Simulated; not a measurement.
Band offset of NaI/KCl (001) on KCl by the potential line-up, from a (001) superlattice of 6 layers of NaI and 6 of KCl (both in the rock salt type), in-plane lattice that of KCl; the cell holds Na6I6K6Cl6. Offsets are the edge of KCl less that of NaI.

Levels used, each named beside its values: PBE (plane waves to 420 eV, PAW); HSE06 (plane waves to 420 eV, PAW). Geometries and values that name no level are of the first. Spin–orbit coupling is left out; with elements this heavy it can move edges by tenths of an eV. PBE gaps are too small against experiment, and so are HSE06 gaps of wide-gap halides such as these, so a small conduction offset may change sign at a higher level. Its k-point mesh 5×5×1, Fermi–Dirac width 0.01 eV. HSE06 ran on meshes of its own (5×5×3); its edges and gaps are taken over the mesh and over extra points off it, mostly where PBE has its edges.

```
quantity (eV)                                           NaI     KCl
---------------------------------------------------  ------  ------
valence edge over the bulk's mean potential (HSE06)  -1.855  -2.693
conduction edge over the same (HSE06)                 2.817   3.657
```

In the superlattice the mean electrostatic potential energy in KCl lies -1.106 eV against that in NaI (PBE).

Work out the offsets and the type of alignment.

Valence: -2.693 − (-1.855) + (-1.106) = -1.94 eV. Conduction: 3.657 − (2.817) + (-1.106) = -0.27 eV. At this level the junction is type II (staggered), though the small conduction offset leaves the type uncertain.
